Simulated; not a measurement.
Checking a run of the unnamed code on MnO₂ (P1, 6 atoms in the cell). The aim is a self-consistent single point with DFT, PBEsol, plane waves, PAW files made with PBE.

Cell that was meant: a = 4.4004 Å, b = 4.4004 Å, c = 2.8671 Å, α = 90.00°, β = 90.00°, γ = 90.00°.

Part of the input:

```yaml
    - [0.000000, 4.400420, 0.000000]
    - [0.000000, 0.000000, 2.867080]
  atoms:
    - { symbol: Mn, position_ang: [0.005281, -0.010539, 0.014969] }
    - { symbol: Mn, position_ang: [2.166045, 2.234120, 1.421349] }
    - { symbol: O, position_ang: [1.357578, 1.284456, 0.014909] }
    - { symbol: O, position_ang: [3.051669, 3.063075, 0.007532] }
    - { symbol: O, position_ang: [0.875129, 3.570672, 1.442348] }
```

Output, abridged:

```
WARN dft: RAYON_NUM_THREADS=1 ignored (pool sized by the plan → 1); use --threads N
   [... lines left out ...]
PAW frozen core: O, regenerated for the run's functional, and the local potential with it
Initial density: superposition of atomic densities (chi_scale 0.1, normalization cell, long waves kept (reshape's long-wave potential 0.01 eV rms))
Initial wavefunctions: pseudopotential atomic-orbital guess
Eigensolver: davidson
Functional: x = pbesol(κ = 0.804, μ = 0.12345679012345678), c = pbesol(β = 0.046)
SCF iter   1: F=—  HF=-9986.748792 eV  |F-HF|=—  |Δ(HF+E_count)|=         —  Δρ=2.13e-1 (↑2.13e-1 ↓2.13e-1)  dr2=9.87e1  dr2_m=0.00e0  M=0.000 μB ∫|m|=0.000 μB  β_m=0.30  ethr=3.10e-3  ⟨swp⟩=5.3  Hψ=11685  notcnv=0  defer=2
all-band conjugate gradients solve this SCF's bands
preconditioner: auto → Kerker (q_TF=auto, 2.716 Å⁻¹)
   [... lines left out ...]
SCF iter  19: F=—  HF=-9980.839315 eV  |F-HF|=—  |Δ(HF+E_count)|=   3.03e-8  S|Δr|=    0.00e0  Δρ=1.02e-5 (↑1.02e-5 ↓8.73e-6)  dr2=2.32e-7  dr2_m=1.31e-9  M=6.001 μB ∫|m|=6.126 μB  β_m=0.78  ethr=8.12e-10  ⟨swp⟩=2.0  Hψ=8799  notcnv=0  defer=743
SCF iter  20: F=-9980.839315 eV  HF=-9980.839315 eV  |F-HF|=2.59e-8  |Δ(HF+E_count)|=   2.67e-8  S|Δr|=    0.00e0  Δρ=3.81e-6 (↑3.81e-6 ↓3.73e-6)  dr2=4.12e-8  dr2_m=3.87e-10  M=6.001 μB ∫|m|=6.126 μB  ethr=1.85e-10  ⟨swp⟩=7.7  Hψ=25749  notcnv=0
SCF 1 converged in 20 iterations: F = -9980.839315 eV  dr2 = 4.12e-8
Stability not checked (fill_not_monotonic)
Magnetization: 6.0009 μB (30.0004 up, 23.9996 down)
Absolute magnetization: 6.1424 μB (∫|ρ↑−ρ↓|, with the PAW one-centre terms)
Spin contamination: 0.0570 ħ² per cell (⟨S²⟩ above its minimum at these occupations)
Per-site moments (μB) at R_I (Å): [(2.3347865611765415, 0.7621460304771632), (2.3629416148383346, 0.7665484653988098), (0.09776651577924354, 0.7723470966485478), (0.10526995839638607, 0.7684438542335097), (0.10378340170597727, 0.7665484653988098), [...]
   [... lines left out ...]
Free energy (F): -9980.839315 eV
Fermi energy:    10.904688 eV
   [... lines left out ...]
  atom   6  O      0.03877206     0.00110559     0.56912045
--- Stress (GPa, compression-positive) ---
       -1.249927      -0.344027      -0.709052
       -0.344022      -1.847649       0.860396
       -0.709052       0.860396      -4.273908
  P = ⅓ Tr σ = -2.4572 GPa (-24.572 kbar)
  The stress holds the Pulay correction. Without it, at fixed plane waves, as pw.x and ABINIT print it: P = -3.3020 GPa
```

Q: Is this run sound? If not, what is wrong?

A: The run is not sound. The fault is a spin-polarised run without starting moments. Without them the program tries only parallel moments of its own, and here it ended in a ferromagnetic state (6.00 μB per cell), which lies above the antiferromagnetic one that the sound input reached. To fix it, give starting moments, and compare magnetic orders. The run converged in 20 iterations without an error; against the sound input the free energy goes up by 40.9 meV/atom, the pressure goes from -5.91 to -2.46 GPa, the largest force goes from 0.994 to 0.935 eV/Å and the size of the net moment goes from 0.00 to 1.00 μB/atom.

An input that runs soundly differs in these lines (not the only fix; some lines may just follow from the change or write a value another way):
```diff
-    - { symbol: Mn, position_ang: [0.005281, -0.010539, 0.014969] }
-    - { symbol: Mn, position_ang: [2.166045, 2.234120, 1.421349] }
+    - { symbol: Mn, position_ang: [0.005281, -0.010539, 0.014969], spin: 4.0 }
+    - { symbol: Mn, position_ang: [2.166045, 2.234120, 1.421349], spin: 4.0 }
```

With that input, the run converged in 23 iterations: free energy E − TS (on the zero of these files) -9981.0846 eV; Fermi level (on the code's own zero) 10.71 eV; pressure -5.91 GPa; largest force (vector length) 0.994 eV/Å; size of the cell's spin moment 0.03 μB (DFT, PBEsol, plane waves, PAW files made with PBE).

On the sound input: the starting cell comes from a database of computed structures (which also holds hypothetical and non-ambient phases and stackings), without a prior relaxation at this level. Its atoms were displaced at random from the sites of space group no. 136. The typed moments are parallel, but the run left that order and ended antiferromagnetic, with 2.14 and -2.18 μB on the two Mn atoms; the program warned that a starting moment was not kept. Other orders were not searched systematically. With a pressure of about -6 GPa the cell is away from its equilibrium volume at this level. The unnamed code's pressure includes its estimate of the finite-basis (Pulay) stress. Without the estimate this run gives -6.75 GPa.
